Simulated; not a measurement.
Consider KNbO3 (space group P4mm, No. 99).

```yaml
crystal:
  lattice:
    - [3.97534, 0.00000, 0.00000]
    - [0.00000, 3.97534, 0.00000]
    - [0.00000, 0.00000, 4.10753]
  atoms:
    - { symbol: Nb, position: [0.50000, 0.50000, 0.45237] }
    - { symbol: K, position: [0.00000, 0.00000, 0.93526] }
    - { symbol: O, position: [0.50000, 0.50000, 0.90159] }
    - { symbol: O, position: [0.50000, 0.00000, 0.40839] }
    - { symbol: O, position: [0.00000, 0.50000, 0.40839] }
```

Cartesian axes are those of the cell as printed.

Computed with r2SCAN (plane waves to 500 eV, PAW, no spin-orbit coupling).

Before the change:

```
Item                   Result
-------------------  --------
Pressure             0.00 GPa
Smallest direct gap   2.90 eV
Band gap              2.00 eV
```

One thing is altered: strain tensor (xx, yy, zz, yz, xz, xy) = (−0.07, +0.46, +1.90, +0.16, −1.28, +0.98) %; the atoms relax in the strained cell.

Problem. How does this affect the pressure, smallest direct gap, energy relative to the base and band gap?

Solution. The pressure (mean of the normal stresses, compression positive) goes from zero to -1.46 GPa; the smallest direct gap rises by 0.433 eV (2.90 eV → 3.34 eV); the energy increases by 4.8 meV/atom; the band gap goes up by 0.33 eV (2.00 eV → 2.33 eV).

Stability against distortions was not tested. This is not the structure that KNbO3 has at room temperature and ambient pressure.

The program is a first-principles code.
